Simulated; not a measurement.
Consider MoSi2 (space group I4/mmm, No. 139; a = 3.202 Å, c = 7.819 Å). Axes: x, y, z lie along a, b, c of the conventional cell.

Level of theory: Kohn–Sham DFT with the r2SCAN functional, run with PAW and 500 eV plane waves, no SOC.

One change was made to it. Results:

The space group is still I4/mmm (No. 139); the energy hardly moves; the shortest interatomic distance grows by 0.005 Å, from 2.575 Å to 2.580 Å; the band gap is still zero.

### Question
What was done to the base?
A. 1 GPa uniaxial tension along z
B. biaxial strain +0.99 %, plane normal [001]
C. tensor shear ε_yz = −1.29 %

### Answer
A, 1 GPa uniaxial tension along z. For comparison, the shortest interatomic distance in the other runs: tensor shear ε_yz = −1.29 % gives 2.576 Å; biaxial strain +0.99 %, plane normal [001] gives 2.564 Å.

All runs use a Γ-centred 14 × 14 × 14 k-mesh on the three-atom primitive cell. Only the symmetry that the load breaks is released, and stability is untested.
